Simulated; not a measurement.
Start of a relaxation of Ni-slab on TaN(111), Ta-ended-slab (a run towards one local minimum of the spacing) (the planes next to the gap being Ta below and Ni above; both layers compressed in the plane to fit one cell, the Ni strongly, so not as in real films; started ferromagnetic):

```xyz
56
Lattice="6.0279 0.0000 0.0000 -3.0140 5.2203 0.0000 0.0000 0.0000 34.2060" Properties=species:S:1:pos:R:3 pbc="T T T"
Ta     0.0000     1.7401     9.0000
Ta    -1.5070     4.3503     9.0000
Ta     3.0140     1.7401     9.0000
Ta     1.5070     4.3503     9.0000
N      1.5070     0.8701    10.2702
N      0.0000     3.4802    10.2702
N      4.5209     0.8701    10.2702
N      3.0140     3.4802    10.2702
Ta     0.0000     0.0000    11.5403
Ta    -1.5070     2.6102    11.5403
Ta     3.0140     0.0000    11.5403
Ta     1.5070     2.6102    11.5403
N      0.0000     1.7401    12.8105
N     -1.5070     4.3503    12.8105
N      3.0140     1.7401    12.8105
N      1.5070     4.3503    12.8105
Ta     1.5070     0.8701    14.0807
Ta     0.0000     3.4802    14.0807
Ta     4.5209     0.8701    14.0807
Ta     3.0140     3.4802    14.0807
N      0.0000     0.0000    15.3508
N     -1.5070     2.6102    15.3508
N      3.0140     0.0000    15.3508
N      1.5070     2.6102    15.3508
Ta     0.0000     1.7401    16.6210
Ta    -1.5070     4.3503    16.6210
Ta     3.0140     1.7401    16.6210
Ta     1.5070     4.3503    16.6210
Ni     0.0000     0.0000    19.1784
Ni    -0.4306     2.2373    19.1784
Ni    -0.8611     4.4746    19.1784
Ni     1.7223     1.4915    19.1784
Ni     1.2917     3.7288    19.1784
Ni     3.8751     0.7458    19.1784
Ni     3.4445     2.9830    19.1784
Ni     0.4306     1.2429    21.1876
Ni     0.0000     3.4802    21.1876
Ni     2.5834     0.4972    21.1876
Ni     2.1528     2.7345    21.1876
Ni     1.7223     4.9717    21.1876
Ni     4.3057     1.9887    21.1876
Ni    -2.1528     4.2260    21.1876
Ni     1.2917     0.2486    23.1968
Ni     0.8611     2.4859    23.1968
Ni     0.4306     4.7232    23.1968
Ni     3.0140     1.7401    23.1968
Ni     2.5834     3.9774    23.1968
Ni     5.1668     0.9943    23.1968
Ni    -1.2917     3.2316    23.1968
Ni     0.0000     0.0000    25.2060
Ni    -0.4306     2.2373    25.2060
Ni    -0.8611     4.4746    25.2060
Ni     1.7223     1.4915    25.2060
Ni     1.2917     3.7288    25.2060
Ni     3.8751     0.7458    25.2060
Ni     3.4445     2.9830    25.2060
```
Starting moments (μB, in the order of the record's atoms Ta Ta Ta Ta N N N N Ta Ta Ta Ta N N N N Ta Ta Ta Ta N N N N Ta Ta Ta Ta Ni Ni Ni Ni Ni Ni Ni Ni Ni Ni Ni Ni Ni Ni Ni Ni Ni Ni Ni Ni Ni Ni Ni Ni Ni Ni Ni Ni): 0.0 0.0 0.0 0.0 0.0 0.0 0.0 0.0 0.0 0.0 0.0 0.0 0.0 0.0 0.0 0.0 0.0 0.0 0.0 0.0 0.0 0.0 0.0 0.0 0.0 0.0 0.0 0.0 0.7 0.7 0.7 0.7 0.7 0.7 0.7 0.7 0.7 0.7 0.7 0.7 0.7 0.7 0.7 0.7 0.7 0.7 0.7 0.7 0.7 0.7 0.7 0.7 0.7 0.7 0.7 0.7.

These are PBE+D3(BJ) (plane waves to 420 eV, PAW) values and carry that method's errors. Scalar-relativistic, without spin–orbit coupling. Its k-point mesh 6×6×1, Fermi–Dirac width 0.05 eV. A dipole correction is on.

Held fixed: the whole cell; x and y of atoms 43, 44, 45, 46, 47, 48, 49, 50, 51, 52, 53, 54, 55, 56 are held; free forces relaxed under 0.02 eV/Å.

### Question
What does it relax into, and how much energy is released?

### Answer
The energy falls by 3.581 eV, and the end has space group P3, which the start had and the run cannot lower; the largest move of an atom within the cell is 0.361 Å (Ni29).

```xyz
56
Lattice="6.0279 0.0000 0.0000 -3.0140 5.2203 0.0000 0.0000 0.0000 34.2060" Properties=species:S:1:pos:R:3 pbc="T T T"
Ta    -0.0003     1.7154     8.9228
Ta    -1.5282     4.3629     8.9228
Ta     3.0140     1.7401     8.8802
Ta     1.5286     4.3624     8.9228
N      1.5619     0.9008    10.2286
N      0.0000     3.4802    10.1108
N      4.4668     0.9023    10.2286
N      3.0131     3.4172    10.2286
Ta     0.0000     0.0000    11.4011
Ta    -1.4112     2.6675    11.5694
Ta     3.0157    -0.1117    11.5694
Ta     1.4094     2.6645    11.5694
N     -0.0027     1.6104    12.8656
N     -1.6180     4.4174    12.8656
N      3.0140     1.7401    12.6634
N      1.6207     4.4128    12.8656
Ta     1.5997     0.9275    14.1493
Ta     0.0000     3.4802    14.0089
Ta     4.4248     0.9217    14.1493
Ta     3.0173     3.3712    14.1493
N      0.0000     0.0000    15.3759
N     -1.4281     2.6551    15.4710
N      3.0134    -0.0908    15.4710
N      1.4286     2.6560    15.4710
Ta     0.0033     1.7115    16.8070
Ta    -1.5334     4.3617    16.8070
Ta     3.0140     1.7401    16.6609
Ta     1.5301     4.3675    16.8070
Ni     0.0000     0.0000    18.8174
Ni    -0.4581     2.2604    19.1578
Ni    -0.8274     4.4868    19.1578
Ni     1.7090     1.4855    18.8198
Ni     1.2855     3.6935    19.1578
Ni     3.8869     0.7373    18.8198
Ni     3.4459     2.9975    18.8198
Ni     0.4388     1.2369    21.0852
Ni     0.0000     3.4802    21.2846
Ni     2.5952     0.5058    21.1392
Ni     2.1544     2.7199    21.1392
Ni     1.7234     4.9819    21.0852
Ni     4.2922     1.9946    21.1392
Ni    -2.1622     4.2219    21.0852
Ni     1.2917     0.2486    23.1868
Ni     0.8611     2.4859    23.3071
Ni     0.4306     4.7232    23.3071
Ni     3.0140     1.7401    23.2578
Ni     2.5834     3.9774    23.1868
Ni     5.1668     0.9943    23.1868
Ni    -1.2917     3.2316    23.3071
Ni     0.0000     0.0000    25.2501
Ni    -0.4306     2.2373    25.3856
Ni    -0.8611     4.4746    25.3856
Ni     1.7223     1.4915    25.3597
Ni     1.2917     3.7288    25.3856
Ni     3.8751     0.7458    25.3597
Ni     3.4445     2.9830    25.3597
```
Starting moments (μB, in the order of the record's atoms Ta Ta Ta Ta N N N N Ta Ta Ta Ta N N N N Ta Ta Ta Ta N N N N Ta Ta Ta Ta Ni Ni Ni Ni Ni Ni Ni Ni Ni Ni Ni Ni Ni Ni Ni Ni Ni Ni Ni Ni Ni Ni Ni Ni Ni Ni Ni Ni): 0.0 0.0 0.0 0.0 0.0 0.0 0.0 0.0 0.0 0.0 0.0 0.0 0.0 0.0 0.0 0.0 0.0 0.0 0.0 0.0 0.0 0.0 0.0 0.0 0.0 0.0 0.0 0.0 0.7 0.7 0.7 0.7 0.7 0.7 0.7 0.7 0.7 0.7 0.7 0.7 0.7 0.7 0.7 0.7 0.7 0.7 0.7 0.7 0.7 0.7 0.7 0.7 0.7 0.7 0.7 0.7.
